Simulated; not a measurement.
A 83-atom cell of Si vacancy + O on the N site in beta Si3N4, charge 0, off equilibrium (a step of a relaxation). Calculation: PBE, PAW (plane waves to 420 eV). 2×2×2 shifted k-points, spin-polarised from a moment of 1 μB. The relaxation began from the geometry relaxed at the charge before, with small random moves.

```
83
Lattice="7.664 0.000 0.000 0.000 13.274 0.000 0.000 0.000 8.780" Properties=species:S:1:pos:R:3 pbc="T T T"
Si     1.373     5.495     0.736
Si     1.608     8.176     2.199
Si     2.236    11.738     0.740
Si     2.424     1.171     2.210
Si     3.608     3.940     2.193
Si     4.052     9.335     0.732
Si     5.229    12.117     0.728
Si     5.435     1.534     2.188
Si     6.056     5.109     0.736
Si     6.268     7.806     2.195
Si     7.453    10.580     2.196
O     -0.029     4.634     0.727
N      0.001     8.850     2.199
N      1.069     2.178     2.278
N      1.390    11.284     2.202
N      1.443     6.437     2.204
N      2.436     0.197     0.750
N      2.452     8.629     0.735
N      2.773     4.435     0.728
N      3.825     2.217     2.216
N      3.840    11.062     0.731
N      4.860     8.839     2.200
N      5.206     4.668     2.195
N      5.260    13.062     2.200
N      6.203     6.864     0.735
N      6.091     2.103     0.724
N      6.643    11.086     0.733
Si     0.202     2.690     3.630
Si     1.391     5.476     3.660
Si     1.606     8.171     5.125
Si     2.234    11.733     3.668
Si     2.397     1.179     5.126
Si     3.621     3.943     5.121
Si     4.050     9.330     3.663
Si     5.228    12.106     3.660
Si     5.430     1.525     5.114
Si     6.056     5.114     3.654
Si     6.273     7.799     5.123
Si     7.452    10.574     5.122
N     -0.004     4.432     3.648
N      0.002     8.845     5.124
N      0.990     2.197     5.118
N      1.385    11.278     5.126
N      1.416     6.431     5.124
N      2.435     0.188     3.678
N      2.451     8.625     3.665
N      2.810     4.458     3.662
N      3.817     2.210     5.119
N      3.838    11.055     3.664
N      4.861     8.825     5.125
N      5.218     4.656     5.120
N      5.257    13.062     5.121
N      6.238     6.850     3.659
N      6.262     1.989     3.655
N      6.642    11.081     3.661
Si     0.193     2.686     6.598
Si     1.397     5.478     6.590
Si     1.612     8.174     8.050
Si     2.227    11.729     6.587
Si     2.446     1.153     8.066
Si     3.615     3.941     8.048
Si     4.050     9.332     6.585
Si     5.232    12.104     6.580
Si     5.447     1.527     8.041
Si     6.056     5.106     6.588
Si     6.272     7.803     8.052
Si     7.452    10.578     8.051
N      0.001     4.431     6.611
N      0.006     8.848     8.050
N      1.030     2.055     7.914
N      1.388    11.288     8.054
N      1.450     6.437     8.047
N      2.425     0.194     6.587
N      2.451     8.629     6.585
N      2.815     4.459     6.582
N      3.833     2.214     8.025
N      3.836    11.061     6.582
N      4.864     8.838     8.045
N      5.211     4.670     8.053
N      5.263    13.060     8.036
N      6.248     6.844     6.586
N      6.246     2.009     6.566
N      6.642    11.075     6.584
```

Task: Which atoms (counted from 1) feel the largest forces, and how much energy is released by the end of this relaxation?

Result: 
| atom | Fx | Fy | Fz | size (eV/Å) |
|---|---|---|---|---|
| Si56 | -0.16 | 0.23 | -0.28 | 0.39 |
| Si4 | 0.23 | -0.05 | 0.06 | 0.24 |
Relaxation lowers the energy by 0.021 eV.
